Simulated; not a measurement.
System: cubic perovskite BaZrO3. Method: HSE06 (PAW).

Settings: plane-wave cutoff 460 eV, 6×6×6 k mesh, Fermi–Dirac smearing 0.01 eV, scalar-relativistic PAW data made under PBE.

Pressure at four volumes; x = ln(V/14.686 Å³). One pressure is withheld.

```tsv
V (Å³/atom)	x	P (GPa)
13.997	-0.0481	?
14.366	-0.0220	4.41
14.686	0.0000	0.54
15.471	0.0521	-7.25
```

**Question.** Pass a parabola P(x) through the three rows shown, estimate the bulk modulus and its pressure derivative near zero pressure, and predict the withheld pressure.

**Answer.** Slopes between the rows: (0.54 − (4.41))/(0.0000 − (-0.0220)) = -175.91 and (-7.25 − (0.54))/(0.0521 − (0.0000)) = -149.52 GPa. Their difference over the span 0.0741 is c = 26.39/0.0741 = 356.1 GPa, so P(x) = 4.41 + (-175.91)(x − (-0.0220)) + 356.1 (x − (-0.0220))(x − (0.0000)). At the middle row B = −dP/dx = −[-175.91 + 356.1 × 0.0220] = 168.1 GPa, and B′ = dB/dP = 2c/B = 4.2. At x = -0.0481 the parabola gives 9.45 GPa; the run gives 9.45 GPa. The Birch–Murnaghan fit to the energies at all volumes has B0 = 165 GPa and B′ = 4.4.

Measured, for comparison: bulk modulus 189 GPa (temperature not stated, no zero-point or thermal correction; as tabulated in Sepliarsky et al. (2023), arXiv:2212.03924). Computed (rounded) less measured: bulk modulus -13 %.

Spin–orbit coupling is not included.

The program is a code for electronic structure.
